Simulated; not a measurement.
# CaO: response to strain

Take CaO in the rock salt structure (space group Fm-3m, No. 225; a = 4.831 Å) as the base. Axes: x, y, z lie along the cube axes.

Strains are applied to the cell and any free atomic positions relax; under biaxial strain the out-of-plane vector relaxes too.

The values are results of DFT with PBE, PAW potentials and a 420 eV plane-wave cutoff, scalar-relativistic without spin-orbit coupling, not measurements.

Candidates:
(a) biaxial strain −2.50 %, plane normal [111], relaxed out of plane
(b) biaxial strain +0.83 %, plane normal [111], relaxed out of plane
(c) biaxial strain +1.25 %, plane normal [111], relaxed out of plane
(d) biaxial strain +1.67 %, plane normal [111], relaxed out of plane
(e) biaxial strain −0.83 %, plane normal [111], relaxed out of plane

Problem. Order them by out-of-plane strain, lowest first.

Solution. (d) biaxial strain +1.67 %, plane normal [111], relaxed out of plane (-0.89 %), (c) biaxial strain +1.25 %, plane normal [111], relaxed out of plane (-0.66 %), (b) biaxial strain +0.83 %, plane normal [111], relaxed out of plane (-0.44 %), (e) biaxial strain −0.83 %, plane normal [111], relaxed out of plane (+0.44 %), (a) biaxial strain −2.50 %, plane normal [111], relaxed out of plane (+1.33 %)

Stability against distortions was not tested.
